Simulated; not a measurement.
Step 3 of the relaxation of O interstitial in monoclinic HfO2, charge −2: positions (Å) and forces (eV/Å). Calculation: PBE, PAW (plane waves to 420 eV). 2×2×2 shifted k-points, no spin polarisation. The relaxation began from host sites, with small random moves. Other starts of this defect can end lower.

```
97
Lattice="10.3230 0.0000 0.0034 0.0000 10.4240 0.0000 -1.8001 0.0000 10.5525" Properties=species:S:1:pos:R:3:forces:R:3 pbc="T T T"
Hf     1.0914     0.2090     1.2448   -0.7350   -0.4334    0.5095
Hf     0.7656     2.3173     3.7250   -0.3864   -0.2176   -0.6372
Hf     3.4641     2.8194     1.5367   -0.2252   -0.0535   -0.1528
Hf     3.0127     4.9959     4.1727   -0.0222   -0.0773   -0.1566
O     -0.5197     1.1476     4.7446   -0.9463    0.9256    1.0408
O      0.0524     1.9399     1.7039    0.8037    0.7718   -0.4430
O      1.4404     3.8719     5.1436   -0.0443   -0.2925   -0.0191
O      1.8835     3.9473     2.5132    0.0649    0.1037    0.0195
O      2.4443     1.2960     2.7718   -0.2280   -0.0077    0.0983
O      2.8083     1.3360     0.1389    0.1744    0.1350   -0.0951
O      4.2253     3.5079     3.4364    0.0684    0.0242    0.0725
O      4.6771     4.3186     0.7953    0.0352    0.0309   -0.0142
Hf     0.3150     0.2387     6.3580    0.2861    0.3338    0.8835
Hf    -0.1169     2.3627     9.0352   -0.0652   -0.1413    0.4152
Hf     2.5625     2.8178     6.8079    0.1515    0.2920    0.1137
Hf     2.1252     4.9885     9.4541   -0.0222   -0.0604    0.0263
O     -1.3260     0.8793     9.7633   -0.1387   -0.0243    0.1404
O     -0.8844     1.7137     7.1764    0.1054   -0.1897    0.4609
O      0.5350     3.8786    10.4247    0.0015    0.0529    0.0173
O      0.9851     3.9409     7.7902    0.0455    0.0362   -0.0759
O      1.4798     1.2711     8.0458   -0.0729   -0.0496   -0.1459
O      1.9305     1.3440     5.3996    0.0307   -0.3958   -0.1864
O      3.3240     3.4959     8.7140    0.0520   -0.0282   -0.0317
O      3.7779     4.3178     6.0780   -0.0432   -0.0552    0.0449
Hf     1.2279     5.4302     1.0992    0.2946   -0.1171    0.0221
Hf     0.7322     7.6474     3.7053    0.3466   -0.1408    0.1757
Hf     3.4751     8.0403     1.5361    0.3968   -0.2422   -0.2997
Hf     2.9968    10.1897     4.1453    0.5083    0.0569    0.2422
O     -0.3990     6.0750     4.4850    0.2235   -0.0846   -0.1240
O      0.0544     6.9428     1.8161   -0.0762    0.1960   -0.0255
O      1.4510     9.0669     5.1832   -0.2287    0.2089   -0.3175
O      2.0046     9.1019     2.5086    0.1225   -0.1040    0.0600
O      2.3777     6.4674     2.7528   -0.1594    0.0054    0.0699
O      2.8250     6.5408     0.1151   -0.0288    0.0117    0.0325
O      4.2495     8.7134     3.4450    0.1885    0.0181    0.1275
O      4.6876     9.5316     0.7993   -0.0200    0.0093   -0.0167
Hf     0.3378     5.4389     6.3634    0.0338   -0.0886    0.1733
Hf    -0.1121     7.6041     9.0208    0.0707   -0.0327   -0.0154
Hf     2.5682     8.0496     6.8023    0.1511   -0.1055    0.3423
Hf     2.1069    10.1991     9.4668   -0.2025    0.0853    0.2653
O     -1.3187     6.1125     9.7493    0.0082    0.0202   -0.0733
O     -0.8660     6.9253     7.1130    0.0482   -0.0381   -0.1156
O      0.5418     9.0688    10.4312   -0.0374   -0.0598    0.0363
O      0.9922     9.1549     7.8054    0.0013   -0.0210   -0.0425
O      1.4728     6.4758     8.0408   -0.0092    0.0404   -0.0646
O      1.9299     6.5439     5.4068   -0.0567    0.1575   -0.0692
O      3.3292     8.7126     8.7201   -0.0414   -0.0180   -0.1131
O      3.7858     9.5275     6.0756   -0.1295   -0.0139   -0.1092
Hf     6.3965     0.2286     1.0989   -0.1623   -0.0498   -0.1358
Hf     5.9409     2.3829     3.7385   -0.0861    0.0268    0.0729
Hf     8.6294     2.8248     1.5519   -0.2485    0.5854   -0.4055
Hf     8.1970     4.9860     4.1757   -0.2530    0.1464    0.0363
O      4.7384     0.8947     4.4737   -0.1636   -0.0783   -0.0302
O      5.1886     1.7158     1.8340    0.0703   -0.0062    0.0151
O      6.5934     3.8730     5.1575    0.0763   -0.0110   -0.0450
O      7.0183     3.9610     2.5185    0.0524   -0.0381    0.0857
O      7.5143     1.3121     2.7398    0.2539   -0.2591    0.1156
O      7.9707     1.3564     0.1070    0.0968   -0.1451    0.1075
O      9.3663     3.5194     3.4429    0.2130   -0.2149   -0.0803
O      9.8277     4.3608     0.7934   -0.2968    0.2421    0.0268
Hf     5.4974     0.2240     6.3585    0.2997   -0.0877   -0.2160
Hf     5.0536     2.3794     9.0146   -0.1503    0.0349   -0.1252
Hf     7.7527     2.8152     6.8090   -0.1971    0.0021    0.0418
Hf     7.2917     4.9815     9.4616    0.0237    0.1679   -0.1491
O      3.8421     0.8910     9.7473   -0.0080    0.0531   -0.0322
O      4.2947     1.7171     7.1149   -0.0646   -0.0147   -0.0576
O      5.6907     3.8854    10.4215    0.0407   -0.1075    0.0351
O      6.1526     3.9479     7.7909    0.0157   -0.0591   -0.0259
O      6.6266     1.2732     8.0288    0.0068   -0.0119   -0.0439
O      7.0841     1.3353     5.3876   -0.0734    0.1094    0.0071
O      8.4882     3.5007     8.7198   -0.0382    0.0507    0.0906
O      8.9342     4.3224     6.0885    0.0134   -0.0027   -0.0260
Hf     6.4032     5.4355     1.1045   -0.1938    0.0504    0.0345
Hf     5.9683     7.6028     3.7403    0.0286    0.2092    0.1329
Hf     8.6329     8.0531     1.5477   -0.4277   -0.5972   -0.1702
Hf     8.3402    10.2375     4.0930    1.2780   -0.0433   -0.3216
O      4.7442     6.1101     4.4765    0.0214    0.0018    0.0455
O      5.2008     6.9214     1.8438    0.0342   -0.0156   -0.0141
O      6.6326     9.0980     5.1430   -0.0402   -0.0978    0.0311
O      7.0232     9.1815     2.5093    0.3600    0.1256   -0.2618
O      7.5153     6.4589     2.7542   -0.0384   -0.2202   -0.0619
O      7.9769     6.5585     0.1251    0.0528    0.1025    0.0585
O      9.2103     8.4013     3.5249   -1.1421   -0.4972    0.5908
O      9.8065     9.4432     0.6790    0.1919   -0.3448   -0.3108
Hf     5.4985     5.4338     6.3721   -0.0339    0.0110    0.0265
Hf     5.0479     7.6025     9.0097   -0.0143   -0.0329    0.0890
Hf     7.7413     8.0521     6.7988   -0.1258   -0.0011   -0.1674
Hf     7.3036    10.1963     9.4566   -0.2305   -0.0579   -0.5047
O      3.8452     6.1052     9.7488   -0.0071    0.0435   -0.0528
O      4.2977     6.9272     7.1134   -0.0813    0.0259   -0.0342
O      5.6771     9.0868    10.4322   -0.1721    0.0729   -0.1414
O      6.1463     9.1549     7.7867    0.0470    0.0467   -0.0367
O      6.6362     6.4792     8.0357   -0.0179   -0.0142    0.0279
O      7.0782     6.5502     5.4064    0.0487   -0.0207   -0.0137
O      8.4881     8.7023     8.6916    0.0341    0.0739   -0.1633
O      8.9663     9.5231     6.0703    0.1465    0.1024   -0.3649
O     -0.0666    -0.0617     2.9024    0.5654    0.3209    0.2773
```

The cell's energy here lies 1.54 eV above the relaxed end, reached after 8 steps.
